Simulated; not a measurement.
Start from Ge in the diamond structure (space group Fd-3m, No. 227).

```yaml
crystal:
  lattice:
    - [0.00000, 2.88084, 2.88084]
    - [2.88084, 0.00000, 2.88084]
    - [2.88084, 2.88084, 0.00000]
  atoms:
    - { symbol: Ge, position: [0.00000, 0.00000, 0.00000] }
    - { symbol: Ge, position: [0.25000, 0.25000, 0.25000] }
```

Cartesian axes are those of the cell as printed.

The values are results of PBE, spin-orbit coupling left out, not measurements.

Strains are applied to the cell and any free atomic positions relax; under biaxial strain the out-of-plane vector relaxes too.

One change was made to it. Results:

The energy goes up by 3.5 meV/atom; the shortest interatomic distance drops by 0.021 Å to 2.474 Å; the pressure (mean of the normal stresses, compression positive) goes from zero to 1.3 GPa.

Which of these changes matches the shifts?
(A) biaxial strain +2.50 %, plane normal [111], relaxed out of plane
(B) biaxial strain −2.08 %, plane normal [111], relaxed out of plane
(C) biaxial strain −1.25 %, plane normal [111], relaxed out of plane
(D) biaxial strain −0.83 %, plane normal [111], relaxed out of plane

C, biaxial strain −1.25 %, plane normal [111], relaxed out of plane. For comparison, the energy relative to the base in the other runs: biaxial strain −2.08 %, plane normal [111], relaxed out of plane gives +10 meV/atom; biaxial strain +2.50 %, plane normal [111], relaxed out of plane gives +13 meV/atom; biaxial strain −0.83 %, plane normal [111], relaxed out of plane gives +1.5 meV/atom.

Whether these cells are dynamically stable was not tested.
